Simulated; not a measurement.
Consider a (001) superlattice of 4 layers of CdSe and 4 of AgCl (both in the rock salt type), in-plane lattice that of BaO; the cell holds Cd4Se4Ag4Cl4 (CdSe held in this type, which need not be the stable form).

Calculation: PBE (plane waves to 420 eV, PAW). No spin–orbit coupling; PBE gaps are too small against experiment. Its k-point mesh 8×8×2, Fermi–Dirac width 0.01 eV.

### Question
Predict its period and gap.

### Answer
```
Property                                                                                                                                                                              Result
-----------------------------------------------------------------------  -------------------------------------------------------------------------------------------------------------------
period                                                                                                                                                                               23.01 Å
in-plane lattice vector                                                                                                                                                              3.941 Å
strain of bulk CdSe held on this lattice, in plane and along the normal                                                                                                -2.85 %, then +2.31 %
strain of bulk AgCl held on this lattice, in plane and along the normal                                                                                                -0.68 %, then +0.97 %
PBE gap of the superlattice over the mesh and listed points off it                                                none (bands overlap by 0.05 eV), a closing that PBE's small gaps can cause
band offsets                                                             not given, since the middle of a layer isn't like its bulk (the averaged potential bends, or planes rumple or pair)
```
